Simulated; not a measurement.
Start of a relaxation of rock-salt PbS (1 1 1) on zinc-blende GaAs (1 1 1) (film strained to the substrate, started from cuts of the bulks and a machine-learned relaxation; slabs As4Ga4 and Pb4S4, which can lie off the formulas), prepared with a machine-learned potential:

```yaml
crystal:
  lattice:
    - [4.06279, 0.00000, 0.01326]
    - [2.03139, 3.51848, 0.01190]
    - [1.10588, 0.62779, 28.72907]
  atoms:
    - { symbol: As, position: [0.40679, 0.14765, 0.07717] }
    - { symbol: As, position: [0.72021, 0.46118, 0.19383] }
    - { symbol: As, position: [0.03082, 0.77182, 0.31027] }
    - { symbol: As, position: [0.32559, 0.07357, 0.43021] }
    - { symbol: Ga, position: [0.07901, 0.81961, 0.04921] }
    - { symbol: Ga, position: [0.39213, 0.13315, 0.16518] }
    - { symbol: Ga, position: [0.70421, 0.44490, 0.28116] }
    - { symbol: Ga, position: [0.00115, 0.75357, 0.39584] }
    - { symbol: Pb, position: [0.87388, 0.53251, 0.56602] }
    - { symbol: Pb, position: [0.17295, 0.83940, 0.69520] }
    - { symbol: Pb, position: [0.48419, 0.15064, 0.82601] }
    - { symbol: Pb, position: [0.79085, 0.46794, 0.95747] }
    - { symbol: S, position: [0.23698, 0.89500, 0.50778] }
    - { symbol: S, position: [0.51725, 0.18301, 0.63824] }
    - { symbol: S, position: [0.82725, 0.49362, 0.76974] }
    - { symbol: S, position: [0.14233, 0.79946, 0.90269] }
```

All values below come from PBE (plane waves to 420 eV, PAW). Scalar-relativistic, without spin–orbit coupling; the runs are not spin-polarised. Its k-point mesh 7×7×1, Fermi–Dirac width 0.05 eV.

Held fixed: cell quantities a, b, gamma; free forces relaxed under 0.04 eV/Å.

Question: What does it relax into, and how much energy is released?

Answer: The energy falls by 0.312 eV, and the end has space group P1.

```yaml
crystal:
  lattice:
    - [4.06216, -0.00036, 0.07289]
    - [2.03075, 3.51812, 0.07313]
    - [1.52898, 0.88494, 28.22135]
  atoms:
    - { symbol: As, position: [0.40990, 0.11444, 0.07556] }
    - { symbol: As, position: [0.70478, 0.40962, 0.19390] }
    - { symbol: As, position: [0.99814, 0.70274, 0.31206] }
    - { symbol: As, position: [0.29271, 0.99713, 0.42899] }
    - { symbol: Ga, position: [0.08777, 0.79225, 0.04222] }
    - { symbol: Ga, position: [0.38134, 0.08626, 0.16399] }
    - { symbol: Ga, position: [0.67492, 0.37962, 0.28173] }
    - { symbol: Ga, position: [0.96917, 0.67368, 0.39988] }
    - { symbol: Pb, position: [0.91043, 0.61363, 0.57058] }
    - { symbol: Pb, position: [0.20080, 0.90374, 0.69995] }
    - { symbol: Pb, position: [0.49167, 0.19445, 0.82892] }
    - { symbol: Pb, position: [0.78219, 0.48545, 0.96015] }
    - { symbol: S, position: [0.26379, 0.96730, 0.50972] }
    - { symbol: S, position: [0.55551, 0.25866, 0.63648] }
    - { symbol: S, position: [0.84602, 0.54890, 0.76590] }
    - { symbol: S, position: [0.13643, 0.83917, 0.89599] }
```
